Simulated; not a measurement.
# Be2C: response to strain

Take Be2C (space group Fm-3m, No. 225; a = 4.3285 Å) as the base. Axes: x, y, z lie along the cube axes.

Strains are applied to the cell and any free atomic positions relax; under biaxial strain the out-of-plane vector relaxes too.

Level of theory: Kohn–Sham DFT with the PBE functional, run with PAW and 420 eV plane waves, no spin-orbit coupling.

```tsv
biaxial strain, plane normal [111], relaxed out of plane (%)	out-of-plane strain (%)
-2.5	0.75
-1.67	0.49
-1.25	?
-0.83	0.24
-0.42	0.12
0	0.00
```

Task: Fit ε⊥ = −νε + γε² (strains in %) to the rows shown and predict the withheld row.

Result: Least squares on the printed values gives ν = 0.28 (the biaxial Poisson response) and γ = 0.007 (largest residual 0.00 %); this predicts 0.36 %, and the run gives 0.36 %, in agreement.

Whether these cells are dynamically stable was not tested.
